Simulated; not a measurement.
Start from HfO2 in the fluorite structure (space group Fm-3m, No. 225; a = 5.0981 Å).

The other end (x = 1) is ZrO2 in the fluorite structure (space group Fm-3m, No. 225): 11.16 Å³/atom, gap 3.32 eV; this end may not be an ambient phase.

Computed with PBE (PAW; 420 eV plane waves; no SOC), earlier PAW set.

Before the change:

```
Item                            Result
-----------------------------  -------
Band gap                       3.75 eV
Shortest interatomic distance  2.208 Å
```

It is then changed as follows: a fraction x = 0.5 of the Hf sites is given to Zr, ordered in a cell of 6 atoms (starting symmetry R-3m) and fully relaxed.

Tabulated Pauling electronegativity and covalent radius: Hf 1.30, 1.75 Å; Zr 1.33, 1.75 Å.

Starting cell:

```xyz
6
Lattice="-2.5535 2.5535 0.0000 -2.5535 0.0000 -2.5535 -5.1070 -2.5535 2.5535" Properties=species:S:1:pos:R:3 pbc="T T T"
Hf     0.0000     0.0000     0.0000
Zr    -5.1070     0.0000     0.0000
O     -6.3838    -1.2768     1.2768
O     -6.3838     1.2768    -1.2768
O     -3.8303    -1.2768     1.2768
O     -3.8303     1.2768    -1.2768
```

Question: What happens to the gap character?

Answer: The gap character (in this cell's own zone, which can be folded) amounts to indirect, F → Γ.

Question: Predict the new band gap.

Answer: The band gap drops by 0.32 eV to 3.43 eV.

Question: Estimate the effect on the shortest interatomic distance.

Answer: The shortest interatomic distance shrinks by 0.0032 Å to 2.204 Å.

Question: How does this affect the deviation of the volume from the linear?

Answer: The deviation of the volume from the linear (Vegard-type) interpolation amounts to 0.0 %.

These are small ordered cells, not random alloys; other orderings at the same x differ. Spin-orbit coupling, missing from the scalar runs, can matter with Hf. Whether these cells are dynamically stable was not tested. This is not the structure that HfO2 has at room temperature and ambient pressure. This is not the structure that ZrO2 has at room temperature and ambient pressure. k-point labels follow each cell's own Brillouin zone.
